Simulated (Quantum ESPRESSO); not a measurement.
Input and output of a self-consistent single point for a sheet of CdI₂ (3 atoms in the cell) (Quantum ESPRESSO).

Level of theory: PBEsol, GBRV 1.5 ultrasoft (PBESOL) pseudopotentials (plane waves; Quantum ESPRESSO).

```xyz
3
Lattice="4.2400 0.0000 0.0000 -2.1200 3.6719 0.0000 0.0000 0.0000 17.4474" Properties=species:S:1:pos:R:3 pbc="T T T"
Cd     0.0240    -0.0394     8.7683
I     -0.0015     2.4497    10.3331
I      2.0975     1.2616     7.0697
```

Reference input (self-consistent single point, DFT, PBE, plane waves, GBRV 1.5 ultrasoft (PBE) pseudopotentials): ecutwfc = 40 Ry; ecutrho = 200 Ry; occupations = smearing; smearing = fermi-dirac; degauss = 0.0073499 Ry; potentials = {Cd: cd_pbe_v1.uspp.F.UPF, I: i_pbe_v1.uspp.F.UPF}; K_POINTS = automatic 6 6 1 0 0 0; conv_thr = 1e-11 Ry; mixing_beta = 0.5. This run's input differs from it in these lines:

```diff
@@ -24,4 +24,4 @@
 ATOMIC_SPECIES
-Cd   112.4140  cd_pbe_v1.uspp.F.UPF
-I    126.9045  i_pbe_v1.uspp.F.UPF
+Cd   112.4140  cd_pbesol_v1.uspp.F.UPF
+I    126.9045  i_pbesol_v1.uspp.F.UPF
 CELL_PARAMETERS {angstrom}
```

Output (repeated stretches shortened):

```
     Self-consistent Calculation

     iteration #  1     ecut=    40.00 Ry     beta= 0.50

---- Real-time Memory Report at c_bands before calling an iterative solver
           319 MiB given to the printing process from OS
            92 MiB allocation reported by mallinfo(arena+hblkhd)
------------------

     Threshold (ethr) on eigenvalues was too large:
     Diagonalizing with lowered threshold

---- Real-time Memory Report at c_bands before calling an iterative solver
           368 MiB given to the printing process from OS
           114 MiB allocation reported by mallinfo(arena+hblkhd)
------------------

   [... lines left out ...]
           398 MiB given to the printing process from OS
           142 MiB allocation reported by mallinfo(arena+hblkhd)
------------------

     negative rho (up, down):  2.153E-02 0.000E+00

     total energy              =    -244.85870606 Ry
     estimated scf accuracy    <          2.3E-11 Ry

     iteration # 14     ecut=    40.00 Ry     beta= 0.50

---- Real-time Memory Report at c_bands before calling an iterative solver
           398 MiB given to the printing process from OS
           142 MiB allocation reported by mallinfo(arena+hblkhd)
------------------

     negative rho (up, down):  2.153E-02 0.000E+00
     End of self-consistent calculation

     the Fermi energy is    -0.9393 ev

!    total energy              =    -244.85870606 Ry
     estimated scf accuracy    <          2.1E-12 Ry
     smearing contrib. (-TS)   =      -0.00000021 Ry
     internal energy E=F+TS    =    -244.85870585 Ry

     convergence has been achieved in  14 iterations

     negative rho (up, down):  2.153E-02 0.000E+00

     Forces acting on atoms (cartesian axes, Ry/au):

     atom    1 type  1   force =    -0.00336365    0.00621546   -0.01560688
     atom    2 type  2   force =     0.00185669   -0.00255326    0.02245243
     atom    3 type  2   force =     0.00150696   -0.00366220   -0.00684555

     Total force =     0.029498     Total SCF correction =     0.000011

     negative rho (up, down):  2.153E-02 0.000E+00
          total   stress  (Ry/bohr**3)                   (kbar)     P=        4.68
   0.00002657  -0.00000163   0.00000032            3.91       -0.24        0.05
  -0.00000163   0.00002315   0.00000234           -0.24        3.41        0.34
   0.00000032   0.00000234   0.00004563            0.05        0.34        6.71

   JOB DONE.
```

The run converged in 14 iterations. Against the reference run the largest force goes from 0.922 to 0.583 eV/Å and the gap on the mesh goes from 2.580 to 2.515 eV.

The starting cell was generated: these elements placed on a structure prototype, without a prior relaxation; it need not be a known phase or ordering of this composition. Its atoms were displaced at random. Spin-orbit coupling is off.
